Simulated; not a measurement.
**Worked sum: formation energy of the neutral As_i in Si (diamond, Fd-3m)**

Subject: the formation energy of the neutral As_i in Si (diamond, Fd-3m). Reaction: As (R-3m) + 64 Si (diamond) → cell A.

A: a supercell of 64 sites of Si (diamond, Fd-3m) with As at the hexagonal interstitial site (6 Si at 2.44 Å), one of several possible structures of As_i; others, such as split interstitials, may lie lower; an odd number of electrons; run from zero starting moments and left without moments, though an isolated defect with an odd number of electrons has an unpaired one, so a spin-polarised state may lie lower.

Method: PAW, neutral cells at 0 K with nuclei at rest, on structures from PBE+D3(BJ). The program runs with its default PAW set. Larger cells are relaxed from a start prepared with the learned potential CHGNet till forces fall under 0.03 eV/Å, which some starts already meet. Mesh and cell size may move defect energies by 0.1 eV or more.

Total energies of the cells in eV, at zero smearing width. They compare only within one column; the weights balance every element.

| cell | atoms | weight | PBE+D3(BJ) |
|---|---|---|---|
| A: Si:As_i | 65 | +1 | -45564.42738 |
| As (R-3m) | 2 | −1/2 | -9713.10870 |
| Si (diamond) | 64 | −1 | -40711.63175 |

PBE+D3(BJ): (-45564.42738) − 1/2 × (-9713.10870) − (-40711.63175) = 3.759 eV.

What follows from the PBE+D3(BJ) value: With the reservoirs of the reaction as written, and without entropy terms or charged states, the share of hexagonal sites that hold As in equilibrium is exp(−3.76 eV/k_BT) = 1.1×10^-19 at 1000 K.
